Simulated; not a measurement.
```
KTaO3
1.0
    4.02439     0.00000     0.00000
    0.00000     4.02439     0.00000
    0.00000     0.00000     4.02439
K Ta O
1 1 3
Direct
  0.50000   0.50000   0.50000
  0.00000   0.00000   0.00000
  0.00000   0.50000   0.00000
  0.50000   0.00000   0.00000
  0.00000   0.00000   0.50000
```

All values below come from PBE, rigid bands (plane waves, PAW, scalar-relativistic). Condition of this run: functional PBE, cell relaxed with it. Cell: cell and atoms relaxed with PBE.

Task: Predict the hole conductivity mass (n e² τ/σ) at 300 K, by direction if it differs.

Result: 2.1 mₑ.

Task: What conductivity effective mass do dilute electrons have at 300 K?

Result: 0.45 mₑ.

Task: And the band gap?

Result: 2.16 eV at this level; semilocal functionals usually fall short of the measured gap.

Rigid bands, one relaxation time for all states, no polarons. Spin-orbit coupling is left out; in KTaO3 it mainly splits the bottom of the conduction band (Ta 5d t2g states), which changes the electron mass and lowers the gap by about a third of the splitting.
